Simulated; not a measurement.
Take BN in the h-BN type structure (space group P6_3/mmc, No. 194; a = 2.500 Å, c = 6.412 Å; layered, stacked along the Cartesian z axis) as the base.

One thing is altered: a hydrostatic pressure of 18 GPa.

Levels (PAW): PBEsol-D3(BJ) (420 eV, no spin-orbit coupling); HSE06 (420 eV, no SOC).

The geometry is relaxed with PBEsol-D3(BJ).

```
Quantity                  Value
----------------------  -------
PBEsol-D3(BJ) band gap  3.80 eV
```

**Question.** How does going to HSE06 change the band gap?

**Answer.** The band gap grows by 1.42 eV, from 3.80 eV to 5.22 eV.

Single points use the geometry relaxed with PBEsol-D3(BJ). The hybrid gap comes from the SCF mesh plus the semilocal run's edge points and a few special points and is an upper bound. From pressure 18 GPa on, the axis ratios lie over 15 % from the base's, so the cell there is far from its starting form. Load acts through the strain it causes; cell and atoms are relaxed under it. Whether these cells are dynamically stable was not tested. Competing high-pressure phases were not computed. No dispersion term is included in some or all runs, though the crystal is layered or molecular.
